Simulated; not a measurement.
```
CELL_PARAMETERS angstrom
      3.86904     0.00000     0.00000
      0.00000     3.86904     0.00000
      0.00000     0.00000    38.74904
ATOMIC_POSITIONS crystal
  Al 0.00000 0.00000 0.99985
  P  0.50000 0.00000 0.03557
  Al 0.50000 0.50000 0.07132
  P  0.00000 0.50000 0.10706
  Al 0.00000 0.00000 0.14280
  P  0.50000 0.00000 0.17854
  Al 0.50000 0.50000 0.21429
  P  0.00000 0.50000 0.25003
  Al 0.00000 0.00000 0.28577
  P  0.50000 0.00000 0.32151
  Al 0.50000 0.50000 0.35725
  P  0.00000 0.50000 0.39300
  Al 0.00000 0.00000 0.42872
  P  0.50000 0.00000 0.46433
  Ga 0.50000 0.50000 0.50015
  P  0.00000 0.50000 0.53585
  Ga 0.00000 0.00000 0.57153
  P  0.50000 0.00000 0.60722
  Ga 0.50000 0.50000 0.64291
  P  0.00000 0.50000 0.67860
  Ga 0.00000 0.00000 0.71429
  P  0.50000 0.00000 0.74998
  Ga 0.50000 0.50000 0.78567
  P  0.00000 0.50000 0.82136
  Ga 0.00000 0.00000 0.85704
  P  0.50000 0.00000 0.89272
  Ga 0.50000 0.50000 0.92842
  P  0.00000 0.50000 0.96424
```

Methods: PBE (plane waves to 420 eV, PAW); HSE06 (plane waves to 420 eV, PAW). Geometries and values that name no level are of the first. Spin–orbit coupling is left out; PBE gaps are too small against experiment. Its k-point mesh 6×6×1, Fermi–Dirac width 0.01 eV. HSE06 ran on meshes of its own (5×5×4); its edges and gaps are taken over the mesh and over extra points off it, mostly where PBE has its edges.

Q: This cell holds two materials in layers. Name them, and give its gap and band alignment.

A: A (001) superlattice of 7 double layers of AlP and 7 of GaP (both in the zinc blende type), in-plane lattice that of Si; the cell holds Al7P14Ga7. Offsets are the edge of GaP less that of AlP.
* **strain of bulk AlP held on this lattice, in plane and along the normal**: -0.66 %, then +0.60 %
* **strain of bulk GaP held on this lattice, in plane and along the normal**: -0.63 %, then +0.53 %
* **PBE gap of the superlattice over the mesh and listed points off it**: 1.33 eV
* **valence offset, GaP less AlP (PBE)**: +0.49 eV
* **conduction offset, GaP less AlP (PBE)**: +0.49 eV
* **alignment (PBE)**: type II (staggered)
* **valence offset, GaP less AlP (HSE06 edges on the PBE line-up)**: +0.53 eV
* **conduction offset, GaP less AlP (HSE06 edges on the PBE line-up)**: +0.52 eV
* **alignment (HSE06 edges on the PBE line-up)**: type II (staggered)
